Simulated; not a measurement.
Start of a relaxation of Ru 18R (hcccch) (a stacking that need not occur in nature):

```
CELL_PARAMETERS angstrom
      2.69534     0.00000     0.00000
     -1.34767     2.33423     0.00000
      0.00000     0.00000    39.61327
ATOMIC_POSITIONS crystal
  Ru 0.00000 0.00000 0.00000
  Ru 0.66667 0.33333 0.05556
  Ru 0.33333 0.66667 0.11111
  Ru 0.00000 0.00000 0.16667
  Ru 0.66667 0.33333 0.22222
  Ru 0.33333 0.66667 0.27778
  Ru 0.66667 0.33333 0.33333
  Ru 0.33333 0.66667 0.38889
  Ru 0.00000 0.00000 0.44444
  Ru 0.66667 0.33333 0.50000
  Ru 0.33333 0.66667 0.55556
  Ru 0.00000 0.00000 0.61111
  Ru 0.33333 0.66667 0.66667
  Ru 0.00000 0.00000 0.72222
  Ru 0.66667 0.33333 0.77778
  Ru 0.33333 0.66667 0.83333
  Ru 0.00000 0.00000 0.88889
  Ru 0.66667 0.33333 0.94444
```

The numbers are results of PBE (plane waves to 420 eV, PAW), not measurements. Scalar-relativistic, without spin–orbit coupling; the runs are not spin-polarised. Its k-point mesh 27×27×3, Fermi–Dirac width 0.1 eV.

Held fixed: nothing of the cell; free forces relaxed under 0.01 eV/Å.

Task: What does it relax into, and how much energy is released?

Result: The energy falls by 0.126 eV, and the end has space group R-3m, which the start had and the run cannot lower.

```
CELL_PARAMETERS angstrom
      2.70627     0.00000     0.00000
     -1.35313     2.34369     0.00000
      0.00000     0.00000    39.25027
ATOMIC_POSITIONS crystal
  Ru 0.00000 0.00000 0.99921
  Ru 0.66667 0.33333 0.05454
  Ru 0.33333 0.66667 0.11122
  Ru 0.00000 0.00000 0.16656
  Ru 0.66667 0.33333 0.22324
  Ru 0.33333 0.66667 0.27856
  Ru 0.66667 0.33333 0.33255
  Ru 0.33333 0.66667 0.38788
  Ru 0.00000 0.00000 0.44455
  Ru 0.66667 0.33333 0.49989
  Ru 0.33333 0.66667 0.55657
  Ru 0.00000 0.00000 0.61190
  Ru 0.33333 0.66667 0.66588
  Ru 0.00000 0.00000 0.72121
  Ru 0.66667 0.33333 0.77788
  Ru 0.33333 0.66667 0.83323
  Ru 0.00000 0.00000 0.88990
  Ru 0.66667 0.33333 0.94523
```
